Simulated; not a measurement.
Sr, response to strain

The parent structure is Sr in the fcc (Cu type) structure (space group Fm-3m, No. 225; a = 5.923 Å). Axes: x, y, z lie along the cube axes.

Strains are applied to the cell and any free atomic positions relax; under biaxial strain the out-of-plane vector relaxes too.

All numbers come from PBEsol, without spin-orbit coupling.

Notes on the quantities. energy relative to the base: free energy F; pressure: mean of the normal stresses, compression positive.

```csv
case,volume per atom,energy relative to the base,pressure
base,51.93 Å³,0 meV/atom,0.0 GPa
"biaxial strain −3.00 %, plane normal [001], relaxed out of plane",50.62 Å³,+4.3 meV/atom,0.3 GPa
"biaxial strain −2.50 %, plane normal [001], relaxed out of plane",50.87 Å³,+2.9 meV/atom,0.3 GPa
"biaxial strain −2.00 %, plane normal [001], relaxed out of plane",[?],+1.8 meV/atom,[?]
"biaxial strain −1.50 %, plane normal [001], relaxed out of plane",51.34 Å³,+1.0 meV/atom,0.1 GPa
"biaxial strain −1.00 %, plane normal [001], relaxed out of plane",[?],+0.4 meV/atom,0.1 GPa
"biaxial strain +0.50 %, plane normal [001], relaxed out of plane",52.09 Å³,+0.1 meV/atom,0.0 GPa
"biaxial strain +1.50 %, plane normal [001], relaxed out of plane",52.33 Å³,[?],-0.1 GPa
"biaxial strain +2.50 %, plane normal [001], relaxed out of plane",52.45 Å³,+1.9 meV/atom,-0.1 GPa
"biaxial strain +3.00 %, plane normal [001], relaxed out of plane",52.46 Å³,+2.5 meV/atom,-0.1 GPa
```

Task: What belongs in the blanks?

Result: 
- biaxial strain −2.00 %, plane normal [001], relaxed out of plane, volume per atom: 51.12 Å³
- biaxial strain −2.00 %, plane normal [001], relaxed out of plane, pressure: 0.2 GPa
- biaxial strain −1.00 %, plane normal [001], relaxed out of plane, volume per atom: 51.56 Å³
- biaxial strain +1.50 %, plane normal [001], relaxed out of plane, energy relative to the base: +0.8 meV/atom

Stability against distortions was not tested.
